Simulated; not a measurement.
**Competing hops of Pt vacancy in TiPt3 (Pm-3m), neutral cell**

Consider Pt vacancy in TiPt3 (Pm-3m), neutral cell. Level of theory: PBE, PAW (plane waves to 420 eV).

32-site cell at the relaxed PBE lattice, a 2×2×2 k-point mesh shifted by half a step, smearing 0.10 eV, spin-restricted, no finite-size correction. No zero-point or tunnelling terms. Spin-orbit coupling is left out. Forms of the defect that were not tried may lie lower. The order of the sites in energy changes with the mesh.

Barriers: single points on a 4×4×4 k-point mesh shifted by half a step at the bands' geometries (they differ from the bands' own by up to 0.13 eV, and are uncertain by about as much).

```
Route                                                                              Start site over the lowest site run (eV)  Hop (Å)  Forward barrier (eV)  Backward barrier (eV)                                                           Neighbours at the start                    Neighbours at the saddle                        Saddle order  Forward, on the band's own sampling (eV)
---------------------------------------------------------------------------------  ----------------------------------------  -------  --------------------  ---------------------  --------------------------------------------------------------------------------  ------------------------------------------  ----------------------------------  ----------------------------------------
Ti moves across to the other sublattice, leaving an antisite beside a new vacancy                                      0.00     2.47                  1.04                   0.84                            4 Pt at 2.72, 2 Pt at 2.79, 4 Pt at 2.83, Pt at 2.86 Å  4 Pt at 2.51, 2 Pt at 3.06; 2 Ti at 3.17 Å  not checked, on a symmetry element                                      0.94
a nearby Pt atom hops onto the vacant site                                                                             0.00     2.68                  1.72                   1.72  2 Pt at 2.76, Pt at 2.78, 3 Pt at 2.81, Pt at 2.84; 2 Ti at 2.72, 2 Ti at 2.83 Å  2 Pt at 2.67, 2 Pt at 2.86; 2 Ti at 2.46 Å  not checked, on a symmetry element                                      1.64
```

Paths come from climbing-image nudged elastic band runs. Of the routes that converged and passed our checks, the lowest saddle point lies 1.04 eV above the lowest of the sites run (Ti moves across to the other sublattice, leaving an antisite beside a new vacancy); other sites, such as split forms, and other routes may lie lower. A band can be held on a symmetry element, so unchecked saddle points there may be too high.

The whole set of runs took about 1.3 core-hours (a rough figure).
